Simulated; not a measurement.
Unnamed-code run on a (001) slab of Re (cut from a parent of space group no. 194; 4 atoms in the cell): self-consistent single point.

Computed with PBE (plane waves, PAW; the unnamed code).

```xyz
4
Lattice="2.7462 0.0000 0.0000 -1.3731 2.3783 0.0000 0.0000 0.0000 20.6566" Properties=species:S:1:pos:R:3 pbc="T T T"
Re     1.3731     0.7928     9.2189
Re     0.0000     1.5855     7.0000
Re     1.3731     0.7928    13.6566
Re     0.0000     1.5855    11.4377
```

Reference input (self-consistent single point, DFT, PBE, plane waves, default PAW files): basis.ecutwfc = 420 eV; kpoints.mp_grid.grid = 13 13 1; hamiltonian.xc = pbe; hamiltonian.pseudopotentials = {kind: paw} (the program's default PAW files); scf.occupations.method = gaussian; scf.occupations.width = 0.1 eV. This run's input differs from it in these lines:

Unnamed-code input:
```diff
@@ -12,3 +12,3 @@
 basis:
-  ecutwfc: 420.0
+  ecutwfc: 840.0
 kpoints:
```

Output (repeated stretches shortened):

```
SCF iter   1: F=—  HF=-43470.080370 eV  |F-HF|=—  |Δ(HF+E_count)|=         —  Δρ=7.92e-3  dr2=4.87e-1  ethr=1.77e-3  ⟨swp⟩=8.0  Hψ=3707  notcnv=0
all-band conjugate gradients solve this SCF's bands
preconditioner: auto → LDOS
SCF iter   2: F=—  HF=-43470.067680 eV  |F-HF|=—  |Δ(HF+E_count)|=   1.27e-2  Δρ=4.09e-3  dr2=1.75e-1  ethr=8.11e-4  ⟨swp⟩=2.0  Hψ=1182  notcnv=0  defer=28
   [... lines left out ...]
SCF iter   5: F=—  HF=-43470.055836 eV  |F-HF|=—  |Δ(HF+E_count)|=   1.22e-5  Δρ=1.27e-4  dr2=5.18e-5  ethr=1.59e-6  ⟨swp⟩=2.0  Hψ=1013  notcnv=0  defer=28
SCF iter   6: F=—  HF=-43470.055746 eV  |F-HF|=—  |Δ(HF+E_count)|=   9.03e-5  Δρ=3.40e-5  dr2=2.43e-6  ethr=8.63e-8  ⟨swp⟩=2.2  Hψ=1153  notcnv=0  defer=15
SCF iter   7: F=—  HF=-43470.055747 eV  |F-HF|=—  |Δ(HF+E_count)|=   9.66e-7  Δρ=9.52e-6  dr2=2.72e-7  ethr=4.04e-9  ⟨swp⟩=2.6  Hψ=1206  notcnv=0  defer=15
SCF iter   8: F=-43470.055747 eV  HF=-43470.055747 eV  |F-HF|=1.57e-8  |Δ(HF+E_count)|=   6.20e-8  Δρ=2.73e-6  dr2=2.46e-8  ethr=1.67e-10  ⟨swp⟩=11.4  Hψ=3669  notcnv=0
SCF 1 converged in 8 iterations: F = -43470.055747 eV  dr2 = 2.46e-8
Free energy (F): -43470.055747 eV
Internal energy: -43470.043046 eV  (E = F + TS)
E sigma→0 (E₀):  -43470.049396 eV
Entropy (-TS):   -0.012700 eV (-3.175 meV/atom)
Fermi energy:    7.733892 eV
--- Forces (eV/Å), atoms counted from 1 ---
  atom   1  Re    -0.00000000    -0.00000000    -1.67428635
  atom   2  Re     0.00000000     0.00000000     0.91355323
  atom   3  Re    -0.00000000    -0.00000000    -0.91355323
  atom   4  Re     0.00000000     0.00000000     1.67428635
--- Stress (GPa, compression-positive) ---
       -0.960564       0.000000      -0.000000
        0.000000      -0.960564      -0.000000
       -0.000000      -0.000000      -2.810386
  P = ⅓ Tr σ = -1.5772 GPa (-15.772 kbar)
  The stress holds the Pulay correction. Without it, at fixed plane waves, as pw.x and ABINIT print it: P = -1.5789 GPa
```

The run converged in 8 iterations. Against the reference run the free energy goes down by 3.5 meV/atom and the largest force moves little (1.675 to 1.674 eV/Å).

The starting cell has typed, rounded lattice constants, without a prior relaxation at this level. The slab is cut from that crystal, and its faces are unrelaxed. Its lattice was rescaled by up to half a per cent. Spin-orbit coupling is off. Spin polarisation is off. Forces in this geometry exceed 1 eV/Å.
